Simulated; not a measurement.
Starting structure for the (110) surface of germanium, Sb on one of 2 surface atoms, no caps (bottom of the slab: built like the top, H on every dangling bond, free).

```yaml
crystal:
  lattice:
    - [4.07294, 0.00000, 0.00000]
    - [0.00000, 5.76000, 0.00000]
    - [0.00000, 0.00000, 30.00000]
  atoms:
    - { symbol: Ge, position: [0.00000, 0.00000, 0.31772] }
    - { symbol: Ge, position: [0.50000, 0.75000, 0.31772] }
    - { symbol: Ge, position: [0.50000, 0.50000, 0.38560] }
    - { symbol: Ge, position: [0.00000, 0.25000, 0.38560] }
    - { symbol: Ge, position: [0.00000, 0.00000, 0.45348] }
    - { symbol: Ge, position: [0.50000, 0.75000, 0.45348] }
    - { symbol: Ge, position: [0.50000, 0.50000, 0.52136] }
    - { symbol: Ge, position: [0.00000, 0.25000, 0.52136] }
    - { symbol: Ge, position: [0.00000, 0.00000, 0.58925] }
    - { symbol: Ge, position: [0.50000, 0.75000, 0.58925] }
    - { symbol: Ge, position: [0.50000, 0.50000, 0.65713] }
    - { symbol: Ge, position: [0.00000, 0.25000, 0.65713] }
    - { symbol: Sb, position: [0.00000, 0.00000, 0.72501] }
    - { symbol: Ge, position: [0.50000, 0.75000, 0.72501] }
    - { symbol: H, position: [0.00000, 0.15737, 0.27499] }
    - { symbol: H, position: [0.50000, 0.59263, 0.27499] }
```

The numbers are results of PBE (plane waves to 420 eV, PAW), not measurements.

Slab: 16 atoms, 13.5 Å thick at the start with caps and adatoms (thin: gaps and levels are the slab's own); k 7x5x1, smearing 0.025 eV, dipole-corrected; 2 atoms held, the rest relaxed; start symmetry kept, larger cells not searched; spin-polarised, no spin-orbit, no U. Held atoms (counted from 1): 7, 8.

Task: Which atoms move most when this structure relaxes, how far, and what energy is gained?

Result: the energy falls by 0.53 eV. In PBE it is, or lies within 0.01 eV a 1x1 cell of, the lowest of the 3 structures of its composition computed so far; subsurface sites and larger cells were not tried. Moves over a fifth of the largest (Å, atoms counted from 1):

| atom | Δx | Δy | Δz |
|---|---|---|---|
| Sb13 | 0.00 | 0.24 | 0.38 |
| Ge14 | 0.00 | -0.04 | 0.12 |

Path of the relaxation:

| step | E − E_final (eV) | largest force component (eV/Å) |
|---|---|---|
| 1 | 0.528 | 1.905 |
| 2 | 0.064 | 0.468 |
| 3 | 0.012 | 0.222 |
| 4 | 0.007 | 0.149 |
| 5 | 0.000 | 0.036 |
| 6 | 0.000 | 0.024 |
